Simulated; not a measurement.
The parent structure is InSb in the zinc blende structure (space group F-43m, No. 216; a = 6.635 Å). Axes: x, y, z lie along the cube axes.

Level of theory: PBE/PAW, no SOC.

Strains are applied to the cell and any free atomic positions relax; under biaxial strain the out-of-plane vector relaxes too.

One change was made to it. Results:

The energy grows by 5.2 meV/atom; the pressure (mean of the normal stresses, compression positive) goes from zero to 0.9 GPa; the volume per atom shrinks by 0.88 Å³ (36.51 Å³ → 35.63 Å³).

Q: Which change produced these results?
(A) biaxial strain +0.83 %, plane normal [111], relaxed out of plane
(B) biaxial strain −1.67 %, plane normal [111], relaxed out of plane
(C) biaxial strain −1.25 %, plane normal [111], relaxed out of plane
(D) biaxial strain +1.25 %, plane normal [111], relaxed out of plane
(E) biaxial strain +2.50 %, plane normal [111], relaxed out of plane

A: B, biaxial strain −1.67 %, plane normal [111], relaxed out of plane. For comparison, the energy relative to the base in the other runs: biaxial strain −1.25 %, plane normal [111], relaxed out of plane gives +2.9 meV/atom; biaxial strain +0.83 %, plane normal [111], relaxed out of plane gives +1.2 meV/atom; biaxial strain +1.25 %, plane normal [111], relaxed out of plane gives +2.8 meV/atom; biaxial strain +2.50 %, plane normal [111], relaxed out of plane gives +11 meV/atom.

Stability against distortions was not tested. All final runs are without spin polarisation. Gaps under 0.05 eV, about the width of the smearing, are given as zero.
